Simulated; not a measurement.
A relaxed cell of amorphous Si$_{20}$Al$_{32}$O$_{88}$ (2.86 g/cm³) is scaled in volume and its atoms relax again. Calculation: PBE, scalar-relativistic without spin-orbit coupling (plane waves to 420 eV, PAW). Sampling: the zone centre alone; Fermi-Dirac width 0.02 eV; no spin polarisation.

Preparation: random packing, a CHGNet melt and quench, and a DFT relaxation. O atoms were pushed apart under 1.9 Å during the dynamics, to hinder bonds among them. The hot cell started wider than the set density and was brought back towards it in steps. It is the lowest in DFT energy of 4 quenches. It is a model cell: composition and starting density were chosen by hand, and all elements were melted together. No dispersion term was used. Its density started from a set value of 2.86 and ended at 2.86 g/cm³. The quench (nominally 280 K/ps over its main leg) was far faster than any real one, so the model tends to hold more defects than a real film. A cell of this size samples the disorder only roughly. The volume was held where the preparation left it and the shape relaxed, at a PBE pressure of 4.1 GPa. Stress components on the final sampling reach 4.1 GPa.

Cut-offs for bonds: Si-Si 2.60 Å, Si-Al 2.55 Å, Si-O 2.22 Å, Al-Al 2.66 Å, Al-O 2.26 Å, O-O 1.58 Å. Two cations that share two anions don't count as bonded, nor two that share one unless they lie closer than Si-Si 2.38 Å, Si-Al 2.48 Å, Al-Al 2.59 Å.

Unscaled, the mean coordination (metal atoms count anions alone where O, N, F or Cl are present) is Si 4.10, Al 4.50, O 2.57.

Question: The volume is changed by -9 % and, separately, by -3 %, with the cell's shape held. Give density, energy change, pressure and coordination after each scaling.

Answer: 
```json
[
 {"volume change": "-9 %", "density (g/cm3)": "3.14", "energy change (meV/atom)": "+37", "pressure (GPa)": "9.8", "coordination Si": "4.15", "coordination Al": "4.72", "coordination O": "2.66"},
 {"volume change": "-3 %", "density (g/cm3)": "2.95", "energy change (meV/atom)": "+12", "pressure (GPa)": "7.3", "coordination Si": "4.10", "coordination Al": "4.50", "coordination O": "2.57"}
]
```
